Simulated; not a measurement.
A 96-atom cell of Ta on the Ga site in wurtzite GaN, charge −1, off equilibrium (a step of a relaxation). These are PBE, PAW (plane waves to 420 eV) values and carry that method's errors. 2×2×2 shifted k-points, spin-polarised from a moment of 1 μB. The relaxation began from the geometry relaxed at the charge before, with small random moves. Other starts of this defect can end lower.

```
96
Lattice="9.655 0.000 0.000 0.000 11.149 0.000 0.000 0.000 10.486" Properties=species:S:1:pos:R:3 pbc="T T T"
Ta    -0.027     1.876     5.197
Ga     0.001     3.746     2.589
Ga     1.635     0.950     2.552
Ga     1.689     4.686     5.285
N     -0.023     1.854     2.015
N      0.005     3.715     4.631
N      1.583     0.926     4.584
N      1.618     4.656     1.974
Ga     0.002     1.860    10.480
Ga     0.032     3.797     7.891
Ga     1.691     0.879     7.887
Ga     1.623     4.658    10.484
N     -0.009     1.886     7.149
N      0.007     3.718     9.844
N      1.613     0.924     9.847
N      1.606     4.661     7.252
Ga     0.006     7.422     5.255
Ga    -0.001     9.282     2.615
Ga     1.611     6.516     2.614
Ga     1.622    10.162     5.227
N      0.001     7.427     1.974
N      0.002     9.314     4.570
N      1.609     6.512     4.595
N      1.616    10.209     1.981
Ga     0.004     7.429    10.483
Ga     0.009     9.280     7.878
Ga     1.611     6.517     7.874
Ga     1.609    10.207    10.484
N      0.005     7.435     7.223
N      0.001     9.291     9.840
N      1.614     6.501     9.845
N      1.644    10.230     7.210
Ga     3.270     1.915     5.271
Ga     3.223     3.725     2.617
Ga     4.835     0.917     2.611
Ga     4.830     4.662     5.242
N      3.231     1.863     1.974
N      3.215     3.751     4.586
N      4.826     0.921     4.588
N      4.834     4.649     1.973
Ga     3.233     1.860    10.483
Ga     3.224     3.722     7.876
Ga     4.829     0.920     7.882
Ga     4.834     4.654    10.492
N      3.242     1.869     7.191
N      3.224     3.719     9.838
N      4.836     0.927     9.842
N      4.827     4.640     7.217
Ga     3.235     7.428     5.244
Ga     3.229     9.277     2.617
Ga     4.828     6.499     2.619
Ga     4.828    10.210     5.250
N      3.220     7.430     1.971
N      3.227     9.287     4.595
N      4.835     6.504     4.595
N      4.830    10.223     1.977
Ga     3.228     7.431    10.483
Ga     3.232     9.274     7.873
Ga     4.828     6.501     7.875
Ga     4.831    10.221    10.487
N      3.220     7.433     7.215
N      3.219     9.293     9.840
N      4.832     6.508     9.843
N      4.829    10.223     7.218
Ga     6.390     1.917     5.258
Ga     6.434     3.725     2.612
Ga     8.033     0.928     2.586
Ga     8.000     4.725     5.268
N      6.435     1.864     1.972
N      6.444     3.753     4.597
N      8.038     0.960     4.591
N      8.041     4.646     1.975
Ga     6.428     1.861    10.482
Ga     6.429     3.722     7.881
Ga     7.972     0.881     7.902
Ga     8.041     4.658    10.480
N      6.413     1.885     7.216
N      6.440     3.712     9.843
N      8.054     0.932     9.842
N      8.081     4.642     7.228
Ga     6.433     7.433     5.252
Ga     6.433     9.287     2.618
Ga     8.044     6.517     2.612
Ga     8.049    10.176     5.238
N      6.434     7.432     1.971
N      6.432     9.289     4.586
N      8.053     6.514     4.592
N      8.046    10.213     1.971
Ga     6.440     7.431    10.492
Ga     6.435     9.279     7.876
Ga     8.045     6.522     7.877
Ga     8.049    10.211    10.483
N      6.440     7.433     7.220
N      6.439     9.290     9.836
N      8.047     6.503     9.846
N      8.081    10.225     7.230
```

**Question.** Which atoms (counted from 1) feel the largest forces, and how much energy is released by the end of this relaxation?

**Answer.** 
```
atom     Fx     Fy     Fz  size (eV/Å)
----  -----  -----  -----  -----------
N6     0.13   1.91  -0.60         2.00
N71   -1.40  -1.11  -0.36         1.82
N13    0.12  -0.28   1.67         1.70
N7     1.19  -0.38  -0.33         1.29
Ga75   0.65   0.84  -0.47         1.16
```
Relaxation lowers the energy by 0.60 eV.
